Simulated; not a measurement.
By PBEsol, the system below comes out a metal.

Without scattering a metal conducts by its projected Fermi surface.

Data:

```
CELL_PARAMETERS angstrom
      3.32849     0.00000     0.00000
     -1.66424     2.88256     0.00000
      0.00000     0.00000     5.78862
ATOMIC_POSITIONS crystal
  Ta 0.00000 0.00000 0.00000
  S  0.66667 0.33333 0.73304
  S  0.33333 0.66667 0.26696
```

Space group of this cell: P-3m1, CdI2 type. This is undistorted 1T-TaS2, without the charge-density wave that the real crystal forms on cooling and that changes its conduction strongly. The cell was relaxed by PBE-D3(BJ); by PBEsol its mean pressure is -1.0 GPa.

The current flows along the normal of the first two printed cell vectors, the (001) plane of the conventional cell. No spin-orbit coupling; the value is a mean over 0.1 eV about the Fermi level.

Q: Predict the ballistic conductance per area from PBEsol.

A: 0.34 × 10¹⁵ S/m² for both spins.
